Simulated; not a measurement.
Given:

```
CdSe
1.0
    0.00000     3.04092     3.04092
    3.04092     0.00000     3.04092
    3.04092     3.04092     0.00000
Se Cd
1 1
Cartesian
  4.56139   4.56139   4.56139
  0.00000   0.00000   0.00000
```

No spin polarisation.

Level of theory: PBEsol, no spin-orbit coupling. k-mesh 9×9×9 (Γ-centred); smearing 0.05 eV (Fermi–Dirac).

Predict the band gap, hole mass, gap character and space group.


* **Band gap**: 0.48 eV
* **Hole mass (degenerate bands, along [100])**: 0.050, 0.66, 0.66 mₑ
* **Gap character**: direct at Γ
* **Space group**: F-43m (No. 216)

Masses are band curvatures over ±0.01 Å⁻¹ around the edge. Each relaxation kept the symmetry of its starting cell; stability was not tested.
